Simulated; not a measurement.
zinc blende MgSe, (111) cell, strained to MgS (MgSe held in this type, which need not be the stable form; held in plane at the lattice of MgS): strain -4.95 and -4.95 % in plane, +3.80 % along the normal after relaxing.

```
CELL_PARAMETERS angstrom
      4.02918     0.00000     0.00000
     -2.01459     3.48937     0.00000
      0.00000     0.00000    10.77777
ATOMIC_POSITIONS crystal
  Mg 0.00000 0.00000 0.00543
  Se 0.00000 0.00000 0.24457
  Mg 0.33333 0.66667 0.33876
  Se 0.33333 0.66667 0.57790
  Mg 0.66667 0.33333 0.67210
  Se 0.66667 0.33333 0.91124
```

Methods: PBE (plane waves to 420 eV, PAW); HSE06 (plane waves to 420 eV, PAW); HSE06 with spin-orbit coupling (plane waves to 420 eV, PAW). Geometries and values that name no level are of the first. Values not marked SOC have no spin–orbit coupling; PBE gaps are too small against experiment. Fermi–Dirac width 0.01 eV. HSE06 ran on meshes of its own (6×6×2); its edges and gaps are taken over the mesh and over extra points off it, mostly where PBE has its edges.

All levels ran on one geometry.

```tsv
level	mesh	gap (eV)	valence edge over the mean potential (eV)	conduction edge (eV)
HSE06	6×6×2	3.42	0.21	3.63
HSE06+SOC	6×6×2	3.28	0.35	3.63
```
